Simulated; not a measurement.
We consider AgI (Fm-3m, No. 225, 2 atoms in the cell; start mp-22919; a measured phase of this formula has another space group), described by dielectric-dependent PBEsol hybrid (plane waves, PAW).

Settings: plane-wave cutoff 460 eV, 8×8×8 k mesh, Fermi–Dirac smearing 0.01 eV, no spin polarisation, scalar-relativistic PAW data made under PBE.

Cell (relaxed with PBEsol):

```yaml
crystal:
  lattice:
    - [0.00000, 2.99262, 2.99262]
    - [2.99262, 0.00000, 2.99262]
    - [2.99262, 2.99262, 0.00000]
  atoms:
    - { symbol: Ag, position: [0.00000, 0.00000, 0.00000] }
    - { symbol: I, position: [0.50000, 0.50000, 0.50000] }
```

Q: Give the computed band gap and smallest direct gap on the k points sampled.

A: 
* **band gap**: 1.22 eV (on the SCF k mesh)
* **smallest direct gap on the k points sampled**: 3.31 eV

Note: cell and atoms aren't relaxed at this level (pressure 0.4 GPa).

Spin–orbit coupling is not included; with these elements it can move the gap by several tenths of an eV or more.

Computed values are for the static lattice.

A start named mp-… is a Materials Project structure, which need not be a measured phase.

The program is a first-principles code.
